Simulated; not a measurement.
Polymorphs of SiO$_{2}$, PBEsol, rigid bands; geometry: cell and atoms relaxed with PBEsol.
- P3_121, primitive cell of 9: a = 4.9489 Å, b = 4.9489 Å, c = 5.4413 Å, α = 90.00°, β = 90.00°, γ = 120.00°
- P4_2/mnm, primitive cell of 6: a = b = 4.195 Å, c = 2.678 Å, α = β = γ = 90.00°
- I-42d, primitive cell of 6: a = b = c = 5.0862 Å, α = β = 121.34°, γ = 87.69°

| Space group | volume per atom (Å³) | band gap | electron conductivity mass | hole conductivity mass | Seebeck coefficient, n-type 1e19 cm⁻³ |
|---|---|---|---|---|---|
| P3_121 | 12.8 | 5.72 eV | 0.51 mₑ | 4.9 mₑ | ? |
| P4_2/mnm | 7.9 | 5.35 eV | 0.45 mₑ | 1.28 mₑ | -199 μV/K |
| I-42d | 15.2 | 5.82 eV | 0.56 mₑ | ? | ? |

Question: Some entries are withheld; supply them.

Answer: 
- P3_121, Seebeck coefficient, n-type 1e19 cm⁻³: -214 μV/K
- I-42d, hole conductivity mass: 4.3 mₑ
- I-42d, Seebeck coefficient, n-type 1e19 cm⁻³: -225 μV/K

Masses are for dilute carriers at 300 K, harmonic means over directions unless an axis is named. Seebeck coefficients are for the stated density at 300 K, with one relaxation time for all states and whether or not that doping can be reached. Spin-orbit coupling is left out.

SiO2 (P4_2/mnm) is not the form stable at room temperature and pressure; it is a metastable, high-pressure, high- or low-temperature or hypothetical form. SiO2 (I-42d) is not the form stable at room temperature and pressure; it is a metastable, high-pressure, high- or low-temperature or hypothetical form.
